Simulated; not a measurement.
**Effect of biaxial strain −2.41 %, plane normal [001], relaxed out of plane on CdS**

Take CdS in the zinc blende structure (space group F-43m, No. 216; a = 5.927 Å) as the base. Axes: x, y, z lie along the cube axes.

The change: compressive biaxial strain of 2.41 % in the plane normal to [001], as in epitaxy on a mismatched substrate; the out-of-plane cell vector and the atoms relax.

All numbers come from PBE (PAW; 420 eV plane waves; scalar-relativistic without spin-orbit coupling). Γ-centred 10×10×10 mesh, Fermi–Dirac width 0.05 eV.

The volume per atom decreases by 0.42 Å³ (26.02 Å³ → 25.60 Å³) and the space group changes from F-43m (No. 216) to I-4m2 (No. 119). The shortest interatomic distance shrinks by 0.012 Å to 2.554 Å and the energy increases by 4.7 meV/atom. The pressure (mean of the normal stresses, compression positive) goes from zero to 0.82 GPa and the band gap drops by 0.03 eV, from 1.04 eV to 1.01 eV. The gap character remains direct at Γ and the electron mass becomes 0.12 mₑ out of plane, 0.12 mₑ in plane (at Γ) (base: 0.12 mₑ (at Γ)). The valence-band top at Γ (three highest levels, from the VBM) goes from 0.00, 0.00, 0.00 eV to 0.00, 0.00, -0.19 eV and the out-of-plane strain comes out as +3.31 %. The ratio −ε⊥/ε∥ amounts to 1.37 and the mean in-plane stress (compression positive) comes out as +1.2 GPa.

Cost of the whole job for the changed cell (relaxation, final SCF and bands): about 80 core-seconds (a rough figure).

Masses are band curvatures over ±0.01 Å⁻¹ around the edge. Stability against distortions was not tested. k-point labels follow each cell's own Brillouin zone.
